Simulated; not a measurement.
Data:

End structure of F on the 1x1 (10-10) surface of wurtzite ZnO (cut with top plane O + Zn), one in a 2x1 cell, started at the site 'hollow O-O-Zn-Zn-Zn':

```yaml
crystal:
  lattice:
    - [6.55898, 0.00000, 0.00000]
    - [0.00000, 5.29379, 0.00000]
    - [0.00000, 0.00000, 28.50000]
  atoms:
    - { symbol: O, position: [0.25000, 0.37743, 0.33452] }
    - { symbol: O, position: [0.75000, 0.37743, 0.33452] }
    - { symbol: Zn, position: [0.25000, 0.03125, 0.34633] }
    - { symbol: Zn, position: [0.75000, 0.03125, 0.34633] }
    - { symbol: O, position: [0.00000, 0.87215, 0.36753] }
    - { symbol: O, position: [0.50000, 0.87215, 0.36753] }
    - { symbol: Zn, position: [0.00000, 0.49479, 0.36289] }
    - { symbol: Zn, position: [0.50000, 0.49479, 0.36289] }
    - { symbol: O, position: [0.00000, 0.37176, 0.43285] }
    - { symbol: O, position: [0.50000, 0.37176, 0.43285] }
    - { symbol: Zn, position: [0.00000, 0.99599, 0.43628] }
    - { symbol: Zn, position: [0.50000, 0.99599, 0.43628] }
    - { symbol: O, position: [0.25000, 0.87015, 0.46746] }
    - { symbol: O, position: [0.75000, 0.87015, 0.46746] }
    - { symbol: Zn, position: [0.25000, 0.49048, 0.46515] }
    - { symbol: Zn, position: [0.75000, 0.49048, 0.46515] }
    - { symbol: O, position: [0.25870, 0.37237, 0.53223] }
    - { symbol: O, position: [0.74130, 0.37237, 0.53223] }
    - { symbol: Zn, position: [0.25356, 0.99441, 0.53457] }
    - { symbol: Zn, position: [0.74644, 0.99441, 0.53457] }
    - { symbol: O, position: [0.00000, 0.86810, 0.56336] }
    - { symbol: O, position: [0.50000, 0.87146, 0.56698] }
    - { symbol: Zn, position: [0.00000, 0.49308, 0.56163] }
    - { symbol: Zn, position: [0.50000, 0.49229, 0.57058] }
    - { symbol: O, position: [0.00000, 0.35134, 0.62435] }
    - { symbol: O, position: [0.50000, 0.36874, 0.63929] }
    - { symbol: Zn, position: [0.00000, 0.98393, 0.63272] }
    - { symbol: Zn, position: [0.50000, 0.98828, 0.63685] }
    - { symbol: O, position: [0.24776, 0.85449, 0.65863] }
    - { symbol: O, position: [0.75224, 0.85449, 0.65863] }
    - { symbol: Zn, position: [0.22639, 0.49300, 0.66540] }
    - { symbol: Zn, position: [0.77361, 0.49300, 0.66540] }
    - { symbol: F, position: [0.00000, 0.44686, 0.71263] }
```

Model: 33-atom slab, 9.4 Å thick at the start under the adsorbate (thin: gaps and levels are the slab's own), 3x4x1 mesh, Fermi-Dirac 0.01 eV, dipole correction, single point; on the structure that PBE left under its start's symmetry; spin-polarised, ending with about 0.7 μB a cell, a value that depends on the mesh; orders that need a larger cell were not tried, no spin-orbit, no U, no dispersion correction. The slab shows no gap on its mesh. The program's check for a lower electronic state was not made. At the end it is bonded to 2 Zn. In PBE it is, or lies within 0.03 eV of, the lowest of the starts that converged; the order may differ at this level.

A negative adsorption energy means that the adsorbate is more stable on the surface than in its reference.

Task: What is the computed adsorption energy against ½ F2(g) at the same level (unnamed code with r2SCAN, at the PBE geometry and the start's symmetry)?

Result: -1.64 eV

Task: What change of the step from the bottom to the top vacuum level, against the clean slab does r2SCAN, at the PBE geometry and the start's symmetry give?

Result: 1.57 eV

Task: Estimate the work function of the top face that r2SCAN, at the PBE geometry and the start's symmetry returns for this input.

Result: 7.55 eV
